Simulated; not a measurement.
A structure of (SrO)3/(MgS)5 rock salt (001) superlattice on SrO off equilibrium:

```xyz
16
Lattice="3.6736 0.0000 0.0000 0.0000 3.6736 0.0000 0.0000 0.0000 20.9084" Properties=species:S:1:pos:R:3 pbc="T T T"
Sr     0.0000     0.0000     0.0000
O      1.8368     1.8368     0.0000
Sr     1.8368     1.8368     2.5976
O      0.0000     0.0000     2.5976
Sr     0.0000     0.0000     5.1952
O      1.8368     1.8368     5.1952
Mg     1.8368     1.8368     7.8056
S      0.0000     0.0000     7.8056
Mg     0.0000     0.0000    10.4287
S      1.8368     1.8368    10.4287
Mg     1.8368     1.8368    13.0518
S      0.0000     0.0000    13.0518
Mg     0.0000     0.0000    15.6749
S      1.8368     1.8368    15.6749
Mg     1.8368     1.8368    18.2980
S      0.0000     0.0000    18.2980
```

Calculation: PBE (plane waves to 420 eV, PAW). Spin–orbit coupling is left out. Its k-point mesh 7×7×1, Fermi–Dirac width 0.01 eV.

Task: What forces act on the atoms (eV/Å, in the order given), and what is the pressure?

Result: 
| atom | Fx | Fy | Fz |
|---|---|---|---|
| Sr1 | 0.000 | 0.000 | 1.814 |
| O2 | 0.000 | 0.000 | -0.481 |
| Sr3 | 0.000 | 0.000 | 0.000 |
| O4 | 0.000 | 0.000 | 0.000 |
| Sr5 | 0.000 | 0.000 | -1.814 |
| O6 | 0.000 | 0.000 | 0.481 |
| Mg7 | 0.000 | 0.000 | -0.592 |
| S8 | 0.000 | 0.000 | 1.996 |
| Mg9 | 0.000 | 0.000 | -0.049 |
| S10 | 0.000 | 0.000 | -0.034 |
| Mg11 | 0.000 | 0.000 | 0.000 |
| S12 | 0.000 | 0.000 | 0.000 |
| Mg13 | 0.000 | 0.000 | 0.049 |
| S14 | 0.000 | 0.000 | 0.034 |
| Mg15 | 0.000 | 0.000 | 0.592 |
| S16 | 0.000 | 0.000 | -1.996 |

Pressure: 1.48 GPa.
